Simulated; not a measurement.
Starting geometry of a relaxation of a model of amorphous Si51N68 on silicon (001), as a machine-learned potential (CHGNet) left it. It is a model cell: composition and starting density were chosen by hand.

```yaml
crystal:
  lattice:
    - [11.60362, 0.00000, 0.00000]
    - [0.00000, 11.60362, 0.00000]
    - [0.00000, 0.00000, 23.74521]
  atoms:
    - { symbol: Si, position: [0.98295, 0.98394, 0.01011] }
    - { symbol: Si, position: [0.94515, 0.34008, 0.02640] }
    - { symbol: Si, position: [0.99403, 0.65905, 0.02220] }
    - { symbol: Si, position: [0.26013, 0.99049, 0.99939] }
    - { symbol: Si, position: [0.32840, 0.32539, 0.96761] }
    - { symbol: Si, position: [0.31637, 0.57814, 0.98317] }
    - { symbol: Si, position: [0.56079, 0.92406, 0.99465] }
    - { symbol: Si, position: [0.75926, 0.40468, 0.00527] }
    - { symbol: Si, position: [0.66676, 0.71762, 0.01115] }
    - { symbol: Si, position: [0.96943, 0.16236, 0.06780] }
    - { symbol: Si, position: [0.99076, 0.50076, 0.07977] }
    - { symbol: Si, position: [0.98572, 0.83352, 0.07198] }
    - { symbol: Si, position: [0.31742, 0.20941, 0.07040] }
    - { symbol: Si, position: [0.32065, 0.49322, 0.07205] }
    - { symbol: Si, position: [0.31343, 0.86209, 0.07200] }
    - { symbol: Si, position: [0.65241, 0.23766, 0.02570] }
    - { symbol: Si, position: [0.66605, 0.53743, 0.06208] }
    - { symbol: Si, position: [0.65250, 0.86151, 0.07680] }
    - { symbol: Si, position: [0.14531, 0.17369, 0.12418] }
    - { symbol: Si, position: [0.16062, 0.50629, 0.13216] }
    - { symbol: Si, position: [0.15246, 0.84150, 0.12934] }
    - { symbol: Si, position: [0.51015, 0.18253, 0.12669] }
    - { symbol: Si, position: [0.49448, 0.51240, 0.12220] }
    - { symbol: Si, position: [0.48150, 0.84947, 0.12882] }
    - { symbol: Si, position: [0.79890, 0.17756, 0.12849] }
    - { symbol: Si, position: [0.81651, 0.51669, 0.13015] }
    - { symbol: Si, position: [0.82094, 0.84773, 0.13040] }
    - { symbol: Si, position: [0.15253, 0.01019, 0.18471] }
    - { symbol: Si, position: [0.14966, 0.33422, 0.18481] }
    - { symbol: Si, position: [0.15807, 0.67551, 0.18764] }
    - { symbol: Si, position: [0.48928, 0.01459, 0.18587] }
    - { symbol: Si, position: [0.49124, 0.34525, 0.18404] }
    - { symbol: Si, position: [0.48652, 0.67724, 0.18362] }
    - { symbol: Si, position: [0.81662, 0.01373, 0.18755] }
    - { symbol: Si, position: [0.81400, 0.34224, 0.18628] }
    - { symbol: Si, position: [0.82026, 0.68138, 0.18750] }
    - { symbol: Si, position: [0.98672, 0.01065, 0.24355] }
    - { symbol: Si, position: [0.98368, 0.33747, 0.24297] }
    - { symbol: Si, position: [0.98885, 0.67671, 0.24333] }
    - { symbol: Si, position: [0.32035, 0.00773, 0.24257] }
    - { symbol: Si, position: [0.31827, 0.32979, 0.24000] }
    - { symbol: Si, position: [0.32442, 0.67342, 0.24461] }
    - { symbol: Si, position: [0.65248, 0.01267, 0.24594] }
    - { symbol: Si, position: [0.65032, 0.34283, 0.24513] }
    - { symbol: Si, position: [0.65177, 0.68092, 0.24313] }
    - { symbol: Si, position: [0.98616, 0.17354, 0.30306] }
    - { symbol: Si, position: [0.98609, 0.50720, 0.29837] }
    - { symbol: Si, position: [0.98913, 0.84331, 0.30059] }
    - { symbol: Si, position: [0.31800, 0.16745, 0.30264] }
    - { symbol: Si, position: [0.30875, 0.49168, 0.29924] }
    - { symbol: Si, position: [0.32382, 0.84199, 0.30170] }
    - { symbol: Si, position: [0.64833, 0.17596, 0.30597] }
    - { symbol: Si, position: [0.65598, 0.51346, 0.29926] }
    - { symbol: Si, position: [0.65338, 0.84503, 0.30239] }
    - { symbol: Si, position: [0.15255, 0.17079, 0.36221] }
    - { symbol: Si, position: [0.14799, 0.50710, 0.35680] }
    - { symbol: Si, position: [0.15607, 0.84463, 0.35864] }
    - { symbol: Si, position: [0.47828, 0.16684, 0.36387] }
    - { symbol: Si, position: [0.52703, 0.52442, 0.37243] }
    - { symbol: Si, position: [0.48835, 0.84685, 0.36195] }
    - { symbol: Si, position: [0.81905, 0.17405, 0.36133] }
    - { symbol: Si, position: [0.82043, 0.50771, 0.35572] }
    - { symbol: Si, position: [0.82311, 0.84200, 0.35798] }
    - { symbol: Si, position: [0.15684, 0.00208, 0.42328] }
    - { symbol: Si, position: [0.14374, 0.34427, 0.41522] }
    - { symbol: Si, position: [0.16053, 0.67615, 0.41223] }
    - { symbol: Si, position: [0.48509, 0.00180, 0.42740] }
    - { symbol: Si, position: [0.42744, 0.33989, 0.40392] }
    - { symbol: Si, position: [0.49346, 0.68851, 0.42341] }
    - { symbol: Si, position: [0.82328, 0.00468, 0.41654] }
    - { symbol: Si, position: [0.82045, 0.34451, 0.41613] }
    - { symbol: Si, position: [0.82277, 0.67231, 0.41267] }
    - { symbol: Si, position: [0.98501, 0.99078, 0.47515] }
    - { symbol: Si, position: [0.98202, 0.36766, 0.47000] }
    - { symbol: Si, position: [0.99112, 0.64812, 0.46369] }
    - { symbol: Si, position: [0.31368, 0.96176, 0.48298] }
    - { symbol: Si, position: [0.28642, 0.35785, 0.48317] }
    - { symbol: Si, position: [0.32218, 0.69331, 0.47497] }
    - { symbol: Si, position: [0.66841, 0.97471, 0.47891] }
    - { symbol: Si, position: [0.65036, 0.35827, 0.46328] }
    - { symbol: Si, position: [0.66677, 0.69648, 0.47280] }
    - { symbol: Si, position: [0.82809, 0.45745, 0.61198] }
    - { symbol: Si, position: [0.25719, 0.14504, 0.57723] }
    - { symbol: Si, position: [0.51488, 0.02148, 0.90293] }
    - { symbol: Si, position: [0.48142, 0.20430, 0.97982] }
    - { symbol: Si, position: [0.71168, 0.33078, 0.70073] }
    - { symbol: Si, position: [0.35347, 0.30828, 0.79542] }
    - { symbol: Si, position: [0.54814, 0.45899, 0.69029] }
    - { symbol: Si, position: [0.24949, 0.46902, 0.89486] }
    - { symbol: Si, position: [0.47074, 0.94830, 0.68845] }
    - { symbol: Si, position: [0.98111, 0.16561, 0.86445] }
    - { symbol: Si, position: [0.18816, 0.67621, 0.63088] }
    - { symbol: Si, position: [0.75855, 0.17819, 0.80354] }
    - { symbol: Si, position: [0.04355, 0.48581, 0.66991] }
    - { symbol: Si, position: [0.09478, 0.53406, 0.55009] }
    - { symbol: Si, position: [0.91991, 0.27952, 0.70444] }
    - { symbol: Si, position: [0.68894, 0.52092, 0.79580] }
    - { symbol: Si, position: [0.41830, 0.49727, 0.79502] }
    - { symbol: Si, position: [0.02801, 0.99656, 0.90962] }
    - { symbol: Si, position: [0.58999, 0.23906, 0.54537] }
    - { symbol: Si, position: [0.87401, 0.61412, 0.82798] }
    - { symbol: Si, position: [0.88389, 0.95183, 0.81580] }
    - { symbol: Si, position: [0.52795, 0.45839, 0.90666] }
    - { symbol: Si, position: [0.30424, 0.69229, 0.87164] }
    - { symbol: Si, position: [0.08533, 0.34181, 0.87729] }
    - { symbol: Si, position: [0.77451, 0.88882, 0.92821] }
    - { symbol: Si, position: [0.68736, 0.95009, 0.74461] }
    - { symbol: Si, position: [0.07297, 0.06884, 0.66749] }
    - { symbol: Si, position: [0.45722, 0.87034, 0.80243] }
    - { symbol: Si, position: [0.91674, 0.92323, 0.67494] }
    - { symbol: Si, position: [0.09071, 0.60337, 0.91055] }
    - { symbol: Si, position: [0.29222, 0.53503, 0.53140] }
    - { symbol: Si, position: [0.24247, 0.87912, 0.71030] }
    - { symbol: Si, position: [0.08247, 0.79052, 0.82111] }
    - { symbol: Si, position: [0.43999, 0.79820, 0.93424] }
    - { symbol: Si, position: [0.42522, 0.60321, 0.65186] }
    - { symbol: Si, position: [0.31217, 0.13879, 0.69986] }
    - { symbol: Si, position: [0.56504, 0.28018, 0.87110] }
    - { symbol: Si, position: [0.92976, 0.68810, 0.61547] }
    - { symbol: Si, position: [0.60930, 0.89975, 0.61008] }
    - { symbol: Si, position: [0.09946, 0.29162, 0.57148] }
    - { symbol: Si, position: [0.81761, 0.37371, 0.88283] }
    - { symbol: Si, position: [0.95544, 0.12760, 0.54355] }
    - { symbol: Si, position: [0.04451, 0.71268, 0.72500] }
    - { symbol: Si, position: [0.65196, 0.50793, 0.57487] }
    - { symbol: Si, position: [0.32632, 0.88175, 0.58464] }
    - { symbol: Si, position: [0.73985, 0.76058, 0.56773] }
    - { symbol: Si, position: [0.11145, 0.26532, 0.75223] }
    - { symbol: Si, position: [0.51038, 0.10837, 0.78455] }
    - { symbol: Si, position: [0.48168, 0.25325, 0.62512] }
    - { symbol: Si, position: [0.83246, 0.62130, 0.92521] }
    - { symbol: Si, position: [0.68983, 0.77696, 0.82686] }
    - { symbol: N, position: [0.39992, 0.45282, 0.35248] }
    - { symbol: N, position: [0.65712, 0.08210, 0.77706] }
    - { symbol: N, position: [0.34855, 0.18812, 0.63259] }
    - { symbol: N, position: [0.67346, 0.46455, 0.72918] }
    - { symbol: N, position: [0.82278, 0.46885, 0.82486] }
    - { symbol: N, position: [0.08358, 0.24109, 0.82197] }
    - { symbol: N, position: [0.23767, 0.81873, 0.64113] }
    - { symbol: N, position: [0.83758, 0.92903, 0.74579] }
    - { symbol: N, position: [0.74459, 0.66047, 0.79605] }
    - { symbol: N, position: [0.87297, 0.09899, 0.82753] }
    - { symbol: N, position: [0.71382, 0.26859, 0.85855] }
    - { symbol: N, position: [0.90741, 0.55263, 0.65086] }
    - { symbol: N, position: [0.95996, 0.77925, 0.67439] }
    - { symbol: N, position: [0.42912, 0.52707, 0.71967] }
    - { symbol: N, position: [0.12362, 0.60654, 0.69157] }
    - { symbol: N, position: [0.89847, 0.96117, 0.94926] }
    - { symbol: N, position: [0.33953, 0.69858, 0.94429] }
    - { symbol: N, position: [0.97299, 0.64051, 0.94950] }
    - { symbol: N, position: [0.23355, 0.26448, 0.53621] }
    - { symbol: N, position: [0.15798, 0.72278, 0.87221] }
    - { symbol: N, position: [0.56546, 0.30679, 0.68059] }
    - { symbol: N, position: [0.10790, 0.14971, 0.60354] }
    - { symbol: N, position: [0.25976, 0.25175, 0.74130] }
    - { symbol: N, position: [0.61955, 0.94142, 0.68123] }
    - { symbol: N, position: [0.48856, 0.24553, 0.80706] }
    - { symbol: N, position: [0.44220, 0.08298, 0.72109] }
    - { symbol: N, position: [0.55239, 0.51649, 0.83037] }
    - { symbol: N, position: [0.54571, 0.77211, 0.98023] }
    - { symbol: N, position: [0.46502, 0.00649, 0.83397] }
    - { symbol: N, position: [0.32400, 0.81948, 0.51753] }
    - { symbol: N, position: [0.20836, 0.02638, 0.69832] }
    - { symbol: N, position: [0.18986, 0.54223, 0.95377] }
    - { symbol: N, position: [0.11908, 0.97819, 0.96661] }
    - { symbol: N, position: [0.51939, 0.16577, 0.91325] }
    - { symbol: N, position: [0.60139, 0.84652, 0.78245] }
    - { symbol: N, position: [0.94589, 0.29562, 0.89854] }
    - { symbol: N, position: [0.09501, 0.48561, 0.86399] }
    - { symbol: N, position: [0.09076, 0.42289, 0.60595] }
    - { symbol: N, position: [0.98216, 0.27098, 0.52772] }
    - { symbol: N, position: [0.45397, 0.90796, 0.61960] }
    - { symbol: N, position: [0.79917, 0.25696, 0.74654] }
    - { symbol: N, position: [0.22592, 0.31975, 0.91058] }
    - { symbol: N, position: [0.78729, 0.86972, 0.85504] }
    - { symbol: N, position: [0.78161, 0.47129, 0.93834] }
    - { symbol: N, position: [0.98336, 0.68644, 0.79131] }
    - { symbol: N, position: [0.55003, 0.41724, 0.42375] }
    - { symbol: N, position: [0.31736, 0.56038, 0.83903] }
    - { symbol: N, position: [0.82542, 0.32867, 0.65111] }
    - { symbol: N, position: [0.01971, 0.91578, 0.84430] }
    - { symbol: N, position: [0.76471, 0.74129, 0.95448] }
    - { symbol: N, position: [0.64253, 0.96348, 0.93364] }
    - { symbol: N, position: [0.65457, 0.18756, 0.09587] }
    - { symbol: N, position: [0.67241, 0.63328, 0.54058] }
    - { symbol: N, position: [0.02114, 0.17105, 0.71273] }
    - { symbol: N, position: [0.39219, 0.46038, 0.94112] }
    - { symbol: N, position: [0.30552, 0.59222, 0.61158] }
    - { symbol: N, position: [0.14549, 0.81053, 0.75423] }
    - { symbol: N, position: [0.99689, 0.50917, 0.49723] }
    - { symbol: N, position: [0.41566, 0.78667, 0.85758] }
    - { symbol: N, position: [0.69350, 0.83448, 0.50141] }
    - { symbol: N, position: [0.63080, 0.38554, 0.53367] }
    - { symbol: N, position: [0.42398, 0.94659, 0.95001] }
    - { symbol: N, position: [0.02760, 0.38390, 0.72322] }
    - { symbol: N, position: [0.07240, 0.66684, 0.58304] }
    - { symbol: N, position: [0.29823, 0.34534, 0.03970] }
    - { symbol: N, position: [0.29089, 0.01531, 0.55188] }
    - { symbol: N, position: [0.38477, 0.86413, 0.73669] }
    - { symbol: N, position: [0.54402, 0.52962, 0.62670] }
```

The numbers are results of PBE, scalar-relativistic without spin-orbit coupling (plane waves to 420 eV, PAW), not measurements. Sampling: the zone centre alone; Fermi-Dirac width 0.05 eV; no spin polarisation. The cell may change along c alone.

Bonds are counted up to Si-Si 2.60 Å, Si-N 2.28 Å, N-N 1.70 Å. Two cations that share two anions don't count as bonded, nor two that share one unless they lie closer than Si-Si 2.38 Å.

### Question
What does the relaxation do?

### Answer
The energy falls by 38 meV/atom in 31 steps, and the largest force component goes from 2.23 to 0.018 eV/Å. The run converged. The volume changes by -1.8 %, to 3138.2 Å³ (the energy change holds a step of up to some meV/atom where a fresh plane-wave basis is taken at the new cell). Stress components of up to 2.1 GPa stay. Mean coordination at one set of cut-offs (metal atoms count anions alone where O, N, F or Cl are present; crystal and film together): Si 3.80 to 3.87, N 3.01 to 3.04. A later run seeded with moments lost them.

### Question
Which 12 atoms move most, and how (Å, apart from the cell's own change and a common shift)?

### Answer

```json
[
 {"atom": "Si123", "dx": "-0.87", "dy": "0.40", "dz": "-0.66"},
 {"atom": "Si100", "dx": "0.94", "dy": "-0.22", "dz": "-0.05"},
 {"atom": "Si82", "dx": "-0.39", "dy": "0.27", "dz": "0.82"},
 {"atom": "Si132", "dx": "0.47", "dy": "0.26", "dz": "-0.64"},
 {"atom": "Si110", "dx": "0.09", "dy": "0.05", "dz": "-0.74"},
 {"atom": "Si16", "dx": "-0.23", "dy": "0.63", "dz": "0.12"},
 {"atom": "N193", "dx": "0.58", "dy": "-0.05", "dz": "0.12"},
 {"atom": "Si15", "dx": "-0.24", "dy": "-0.45", "dz": "-0.11"},
 {"atom": "Si3", "dx": "0.45", "dy": "0.03", "dz": "0.11"},
 {"atom": "N140", "dx": "-0.25", "dy": "-0.29", "dz": "0.24"},
 {"atom": "Si73", "dx": "-0.16", "dy": "-0.15", "dz": "0.38"},
 {"atom": "Si8", "dx": "0.41", "dy": "-0.13", "dz": "-0.11"}
]
```
